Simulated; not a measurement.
The reference is Ir in the fcc (Cu type) structure (space group Fm-3m, No. 225; a = 3.8305 Å). Axes: x, y, z lie along the cube axes.

Calculations: PBEsol (PAW, scalar-relativistic without spin-orbit coupling).

Base values:

```
Property                         Value
-----------------------------  -------
Pressure                       0.0 GPa
Shortest interatomic distance  2.709 Å
```

Modification: compressive biaxial strain of 0.30 % in the plane normal to [111], as in epitaxy on a mismatched substrate; the out-of-plane cell vector and the atoms relax.

What does the calculation give for the pressure, energy relative to the base and shortest interatomic distance after the change?

The pressure (mean of the normal stresses, compression positive) goes from zero to 1.7 GPa; the energy goes up by 0.7 meV/atom; the shortest interatomic distance falls by 0.0081 Å to 2.700 Å.

Without a gap, meshes like the base's 21×21×21 leave anisotropic stresses uncertain by several tenths of a GPa, and small strain energies with them. Stability against distortions was not tested. All final runs are without spin polarisation.
